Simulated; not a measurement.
We consider LiNbO₃ (R-3c, No. 167, 10 atoms in the cell; start COD 2101178; high-temperature phase), described by PBEsol (PAW).

Settings: plane-wave cutoff 520 eV, 8×8×8 k mesh, Fermi–Dirac smearing 0.01 eV, no spin polarisation, scalar-relativistic PAW data made under PBE.

Cell (relaxed at this level):

```cif
data_Li2Nb2O6
_chemical_formula_sum 'Nb2 O6 Li2'
_space_group_name_H-M_alt 'P 1'
_space_group_IT_number 1
_cell_length_a 5.44495
_cell_length_b 5.44495
_cell_length_c 5.44495
_cell_angle_alpha 56.835
_cell_angle_beta 56.835
_cell_angle_gamma 56.835
loop_
_space_group_symop_operation_xyz
  'x, y, z'
loop_
_atom_site_label
_atom_site_type_symbol
_atom_site_fract_x
_atom_site_fract_y
_atom_site_fract_z
_atom_site_occupancy
Nb1 Nb 0.50000 0.50000 0.50000 1
Nb2 Nb 0.00000 0.00000 0.00000 1
O1 O 0.62963 0.25000 0.87037 1
O2 O 0.37037 0.75000 0.12963 1
O3 O 0.25000 0.87037 0.62963 1
O4 O 0.75000 0.12963 0.37037 1
O5 O 0.87037 0.62963 0.25000 1
O6 O 0.12963 0.37037 0.75000 1
Li1 Li 0.75000 0.75000 0.75000 1
Li2 Li 0.25000 0.25000 0.25000 1
```

Q: What does this level give for the band gap and bulk modulus?

A: 
- band gap: 2.56 eV (on the SCF k mesh)
- bulk modulus: 152 GPa

Note: the relaxation could not lower the start's symmetry, so the cell can be a saddle point above a distorted one; the bulk modulus is −V dP/dV from two relaxed cells at ±2 % in volume.

Spin–orbit coupling is not included.

The computed numbers hold no vibrational or temperature effects.

The program is a quantum-chemistry and plane-wave code.
